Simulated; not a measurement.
Input:

```xyz
2
Lattice="0.0000 3.0204 3.0204 3.0204 0.0000 3.0204 3.0204 3.0204 0.0000" Properties=species:S:1:pos:R:3 pbc="T T T"
As     1.5102     1.5102     1.5102
In     0.0000     0.0000     0.0000
```

Zinc-blende InAs, relaxed under a pressure of 2.1 GPa at the level below. No spin polarisation.

All numbers come from r2SCAN, PAW, 500 eV (no spin-orbit coupling). Γ-centred 9×9×9 mesh, Fermi–Dirac width 0.05 eV.

### Question
Predict the band gap, width of the top valence band and gap character.

### Answer
The band gap is 0.27 eV, the width of the top valence band comes out as 2.95 eV and the gap character is direct at Γ.

No symmetry-breaking start was tried, so stability is untested. A zero or small gap at this level can be the functional's error rather than a property of the material.
